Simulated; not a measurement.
## AlN: response to strain

The reference is AlN in the zinc blende structure (space group F-43m, No. 216; a = 4.370 Å). Axes: x, y, z lie along the cube axes.

Strains are applied to the cell and any free atomic positions relax; under biaxial strain the out-of-plane vector relaxes too.

The values are results of Kohn–Sham DFT with the r2SCAN functional, run with PAW and 500 eV plane waves, scalar-relativistic without spin-orbit coupling, not measurements.

Candidates:
(a) biaxial strain +2.00 %, plane normal [001], relaxed out of plane
(b) biaxial strain +3.00 %, plane normal [001], relaxed out of plane
(c) biaxial strain +1.00 %, plane normal [001], relaxed out of plane
(d) biaxial strain +0.50 %, plane normal [001], relaxed out of plane

Notes on the quantities. energy relative to the base: free energy F.

Question: Order them by energy relative to the base, lowest first.

Answer: (d) biaxial strain +0.50 %, plane normal [001], relaxed out of plane (+0.5 meV/atom), (c) biaxial strain +1.00 %, plane normal [001], relaxed out of plane (+1.9 meV/atom), (a) biaxial strain +2.00 %, plane normal [001], relaxed out of plane (+7.3 meV/atom), (b) biaxial strain +3.00 %, plane normal [001], relaxed out of plane (+16 meV/atom)

Whether these cells are dynamically stable was not tested. This is not the structure that AlN has at room temperature and ambient pressure.
